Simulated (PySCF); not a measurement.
Predicting one run from its neighbours: the energy against the mesh, BP (R3m, 2 atoms in the cell)

```yaml
crystal:
  lattice:
    - [0.00000, 2.28135, 2.28135]
    - [2.28135, 0.00000, 2.28135]
    - [2.28135, 2.28135, 0.00000]
  atoms:
    - { symbol: B, position: [0.00633, 0.00633, 0.00633] }
    - { symbol: P, position: [0.25000, 0.25000, 0.25000] }
```

Computed with PBE, Gaussian basis gth-dzvp-molopt-sr, GTH pseudopotentials gth-pbe, FFT density fitting with multigrid (PySCF).

Base settings: cell.basis = gth-dzvp-molopt-sr; cell.pseudo = gth-pbe; cell.ke_cutoff = 60 Ha; make_kpts mesh = 2 2 2; mf.xc = pbe,pbe; smearing.sigma = 0.00183747 Ha; smearing.method = fermi; cell.precision = 1e-06; solver class = KRKS; density fitting = multigrid_numint.

The last step of the ladder, which sets the zero, is kmesh = 9 9 9.

The starting cell has typed, rounded lattice constants, without a prior relaxation at this level. Its lattice was rescaled by up to half a per cent. One atom was moved a little off its site on purpose. Values carry the incompleteness of an atom-centred basis.

In a gapped crystal the sum over the mesh converges exponentially with the size of the supercell that the mesh stands for: ln(ΔF) = a + b·N.

| kmesh | divisions along the first axis | F less the last step's (meV/atom) | ln of it |
|---|---|---|---|
| 4 4 4 | 4 | 84.34 | 4.435 |
| 5 5 5 | 5 | ? | ? |
| 6 6 6 | 6 | 8.14 | 2.097 |
| 7 7 7 | 7 | 2.56 | 0.940 |
| 8 8 8 | 8 | 0.67 | -0.400 |

Q: Fit the line to the 4 rows given and predict the withheld one.

A: Means: x̄ = 6.2500, ȳ = 1.7680. Σ(x − x̄)(y − ȳ) = -10.50 and Σ(x − x̄)² = 8.750, so b = -1.200 and a = ȳ − b·x̄ = 9.2680; each further division cuts the miss by a factor of 3.3. The largest residual of the fitted rows is 0.072. At x = 5 the line gives 3.268, that is 26.3 meV/atom. The run gave 25.55 meV/atom, a miss of 0.75 meV/atom (3 %). The table is a window of a longer ladder. The rows were chosen because the form fits them, the withheld one included, so this shows the method and is no test of the form.

Left out of this page: 1 run of the series outside the window shown, repeating another row's setting, or not comparable.
